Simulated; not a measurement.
Effect of uniaxial strain ε_zz = −3.00 % on LiCl

Start from LiCl in the rock salt structure (space group Fm-3m, No. 225; a = 5.150 Å). Axes: x, y, z lie along the cube axes.

It is then changed as follows: the cell is compressed by 3.00 % along z with no lateral relaxation; the atoms relax in the strained cell.

Method: PBE, no spin-orbit coupling. k-mesh 11×11×11 (Γ-centred); smearing 0.05 eV (Fermi–Dirac).

The volume per atom falls by 0.51 Å³, from 17.08 Å³ to 16.57 Å³ and the shortest interatomic distance shrinks by 0.077 Å (2.575 Å → 2.498 Å). The energy increases by 2.8 meV/atom and the pressure (mean of the normal stresses, compression positive) goes from zero to 1.10 GPa. The band gap grows by 0.149 eV (6.26 eV → 6.40 eV) and the gap character remains direct at Γ. The valence-band top at Γ (three highest levels, from the VBM) is 0.00, 0.00, -0.09 eV and the valley order (the lowest conduction-band minima on the path, energy above the VBM, named in the base's zone) changes from Γ 6.26 eV; L along ⟨111⟩ 6.73 eV to Γ 6.40 eV; L along [1-11] 6.73 eV; X along [001] 7.80 eV; X along [100] 7.87 eV. The stress (xx, yy, zz, yz, xz, xy; compression positive) is (0.71, 0.71, 1.89, 0.00, 0.00, 0.00) GPa.

Whether these cells are dynamically stable was not tested. k-point labels follow each cell's own Brillouin zone.
